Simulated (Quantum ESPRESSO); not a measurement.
Output of a Quantum ESPRESSO run (abridged):

```
     Message from routine setup:
     using ibrav=0 with symmetry is DISCOURAGED, use correct ibrav instead
     G-vector sticks info
     --------------------
     sticks:   dense  smooth     PW     G-vecs:    dense   smooth      PW
     Sum        2093    2093    593                72455    72455   10779

     bravais-lattice index     =            0
     lattice parameter (alat)  =       8.8035  a.u.
     unit-cell volume          =     682.2804 (a.u.)^3
     number of atoms/cell      =            8
     number of atomic types    =            3
     number of electrons       =        66.00
     number of Kohn-Sham states=           40
     kinetic-energy cutoff     =      85.0000  Ry
     charge density cutoff     =     340.0000  Ry
     scf convergence threshold =      1.0E-10
     mixing beta               =       0.7000
     number of iterations used =            8  plain     mixing
     Exchange-correlation= PBESOL
                           (   1   4  10   8   0   0   0)

     crystal axes: (cart. coord. in units of alat)
               a(1) = (   1.000000   0.000000   0.000000 )
               a(2) = (   0.000000   1.000000   0.000000 )
               a(3) = (   0.000000   0.000000   1.000000 )

     reciprocal axes: (cart. coord. in units 2 pi/alat)
               b(1) = (  1.000000  0.000000  0.000000 )
               b(2) = (  0.000000  1.000000  0.000000 )
               b(3) = (  0.000000  0.000000  1.000000 )

     ./Zr.upf
     Pseudo is Norm-conserving + core correction, Zval = 12.0
     Using radial grid of 1604 points,  6 beta functions with:

     ./B.upf
     Pseudo is Norm-conserving + core correction, Zval =  3.0
     Using radial grid of 1534 points,  4 beta functions with:

     ./N.upf
     Pseudo is Norm-conserving + core correction, Zval =  5.0
     Using radial grid of 1058 points,  4 beta functions with:

     atomic species   valence    mass     pseudopotential
   [... lines left out ...]

   Crystallographic axes

     site n.     atom                  positions (cryst. coord.)
         1        Zr     tau(   1) = (  0.5000000  0.0000000  0.0000000  )
         2        Zr     tau(   2) = (  0.0000000  0.5000000  0.0000000  )
         3        Zr     tau(   3) = (  0.0000000  0.0000000  0.5000000  )
         4        Zr     tau(   4) = (  0.5000000  0.5000000  0.5000000  )
         5        B      tau(   5) = (  0.0000000  0.0000000  0.0000000  )
         6        N      tau(   6) = (  0.0000000  0.5000000  0.5000000  )
         7        N      tau(   7) = (  0.5000000  0.0000000  0.5000000  )
         8        N      tau(   8) = (  0.5000000  0.5000000  0.0000000  )

     number of k points=    20  Fermi-Dirac smearing, width (Ry)=  0.0073
                       cart. coord. in units 2pi/alat
        k(    1) = (   0.0000000   0.0000000   0.0000000), wk =   0.0058309
        k(    2) = (   0.0000000   0.0000000   0.1428571), wk =   0.0349854
        k(    3) = (   0.0000000   0.0000000   0.2857143), wk =   0.0349854
   [... 17 lines left out ...]

     Dense  grid:    72455 G-vectors     FFT dimensions: (  54,  54,  54)

     Initial potential from superposition of free atoms

     starting charge      65.9911, renormalised to      66.0000
     Self-consistent Calculation

     iteration #  1     ecut=    85.00 Ry     beta= 0.70
     Davidson diagonalization with overlap

---- Real-time Memory Report at c_bands before calling an iterative solver
           201 MiB given to the printing process from OS
           168 MiB allocation reported by mallinfo(arena+hblkhd)
------------------
     ethr =  1.00E-02,  avg # of iterations =  2.0

     total energy              =    -472.43772276 Ry
     estimated scf accuracy    <       2.24416253 Ry

     iteration #  2     ecut=    85.00 Ry     beta= 0.70
     Davidson diagonalization with overlap

---- Real-time Memory Report at c_bands before calling an iterative solver
           216 MiB given to the printing process from OS
           192 MiB allocation reported by mallinfo(arena+hblkhd)
------------------
     ethr =  3.40E-03,  avg # of iterations =  4.3

     total energy              =    -472.70324024 Ry
     estimated scf accuracy    <       5.10571635 Ry

     iteration #  3     ecut=    85.00 Ry     beta= 0.70
   [... lines left out ...]
------------------
     ethr =  3.40E-03,  avg # of iterations =  3.3

     total energy              =    -473.57355874 Ry
     estimated scf accuracy    <       0.17777710 Ry

   [... 12 blocks of this kind left out ...]

     iteration # 16     ecut=    85.00 Ry     beta= 0.70
     Davidson diagonalization with overlap

---- Real-time Memory Report at c_bands before calling an iterative solver
           240 MiB given to the printing process from OS
           219 MiB allocation reported by mallinfo(arena+hblkhd)
------------------
     ethr =  3.54E-13,  avg # of iterations =  6.0

     total energy              =    -473.62520329 Ry
     estimated scf accuracy    <          8.7E-10 Ry

     iteration # 17     ecut=    85.00 Ry     beta= 0.70
     Davidson diagonalization with overlap

---- Real-time Memory Report at c_bands before calling an iterative solver
           240 MiB given to the printing process from OS
           219 MiB allocation reported by mallinfo(arena+hblkhd)
------------------
     ethr =  3.54E-13,  avg # of iterations =  3.7
     End of self-consistent calculation

          k = 0.0000 0.0000 0.0000 (  9045 PWs)   bands (ev):

   -33.2886 -32.4851 -32.3753 -32.3753 -11.5333 -11.5333 -11.5333 -10.8093
   -10.8093 -10.8093 -10.6069 -10.6069 -10.6069 -10.2892 -10.2892 -10.2892
     0.7246   1.1772   1.1772   8.0482  12.2492  12.2492  12.2492  13.3813
    13.3813  13.3813  13.5218  13.5218  13.5218  13.7839  13.7839  13.7839
    16.3345  16.3345  16.3345  17.2822  17.2822  17.2822  18.1624  18.1624

     occupation numbers
     1.0000   1.0000   1.0000   1.0000   1.0000   1.0000   1.0000   1.0000
     1.0000   1.0000   1.0000   1.0000   1.0000   1.0000   1.0000   1.0000
     1.0000   1.0000   1.0000   1.0000   1.0000   1.0000   1.0000   1.0000
     1.0000   1.0000   1.0000   1.0000   1.0000   1.0000   1.0000   1.0000
     0.2678   0.2678   0.2678   0.0000   0.0000   0.0000   0.0000   0.0000

          k = 0.0000 0.0000 0.1429 (  8986 PWs)   bands (ev):

   -33.2879 -32.4808 -32.3803 -32.3752 -11.5223 -11.5220 -11.5220 -10.8065
   -10.8053 -10.8053 -10.6171 -10.6112 -10.6112 -10.3279 -10.3024 -10.3024
     0.8401   1.2537   1.2699   8.1832  11.9390  12.1949  12.1949  12.8720
    12.8720  13.0494  13.1139  13.4841  13.6143  13.6143  14.2764  14.2764
    16.1123  16.1305  16.3562  16.3562  17.5489  17.5489  18.2312  18.9378

     occupation numbers
     1.0000   1.0000   1.0000   1.0000   1.0000   1.0000   1.0000   1.0000
     1.0000   1.0000   1.0000   1.0000   1.0000   1.0000   1.0000   1.0000
     1.0000   1.0000   1.0000   1.0000   1.0000   1.0000   1.0000   1.0000
     1.0000   1.0000   1.0000   1.0000   1.0000   1.0000   1.0000   1.0000
     0.7713   0.7377   0.2273   0.2273   0.0000   0.0000   0.0000   0.0000

   [... 18 blocks of this kind left out ...]

     the Fermi energy is    16.2339 ev

!    total energy              =    -473.62520329 Ry
     estimated scf accuracy    <          2.5E-11 Ry
     smearing contrib. (-TS)   =      -0.00726519 Ry
     internal energy E=F+TS    =    -473.61793810 Ry

     The total energy is F=E-TS. E is the sum of the following terms:
     one-electron contribution =     -30.83073118 Ry
     hartree contribution      =      54.19492193 Ry
     xc contribution           =    -100.57252033 Ry
     ewald contribution        =    -396.40960852 Ry

     convergence has been achieved in  17 iterations

     Forces acting on atoms (cartesian axes, Ry/au):

     atom    1 type  1   force =     0.00000000    0.00000000    0.00000000
   [... zero for the other atoms too ...]

     Total force =     0.000000     Total SCF correction =     0.000000

          total   stress  (Ry/bohr**3)                   (kbar)     P=      -55.16
  -0.00037500   0.00000000   0.00000000          -55.16        0.00        0.00
   0.00000000  -0.00037500   0.00000000            0.00      -55.16        0.00
   0.00000000   0.00000000  -0.00037500            0.00        0.00      -55.16

   JOB DONE.
```

Problem. Write an input that gives this output.

Solution. Other spellings and defaults could give the same log, and not every line can be read from it. The input that was run (DFT, PBEsol, plane waves, PseudoDojo standard norm-conserving (PBESOL) pseudopotentials):

```fortran
&CONTROL
   calculation = 'scf',
   outdir = './work',
   pseudo_dir = './',
   verbosity = 'high',
   tprnfor = .true.,
   tstress = .true.,
/
&SYSTEM
   ibrav = 0,
   nat = 8,
   ntyp = 3,
   ecutwfc = 85,
   occupations = 'smearing',
   smearing = 'fd',
   degauss = 0.0073499,
/
&ELECTRONS
   conv_thr = 1.0d-10,
/
ATOMIC_SPECIES
Zr    91.2240  Zr.upf
B     10.8100  B.upf
N     14.0070  N.upf
ATOMIC_POSITIONS {crystal}
Zr    0.50000000    0.00000000    0.00000000
Zr    0.00000000    0.50000000    0.00000000
Zr    0.00000000    0.00000000    0.50000000
Zr    0.50000000    0.50000000    0.50000000
B     0.00000000    0.00000000    0.00000000
N     0.00000000    0.50000000    0.50000000
N     0.50000000    0.00000000    0.50000000
N     0.50000000    0.50000000    0.00000000
K_POINTS {automatic}
7 7 7  0 0 0
CELL_PARAMETERS {angstrom}
   4.65860000     0.00000000     0.00000000
   0.00000000     4.65860000     0.00000000
   0.00000000     0.00000000     4.65860000
```

The starting cell comes from a database of computed structures (which also holds hypothetical and non-ambient phases and stackings), without a prior relaxation at this level. With a pressure of about -6 GPa the cell is away from its equilibrium volume at this level.
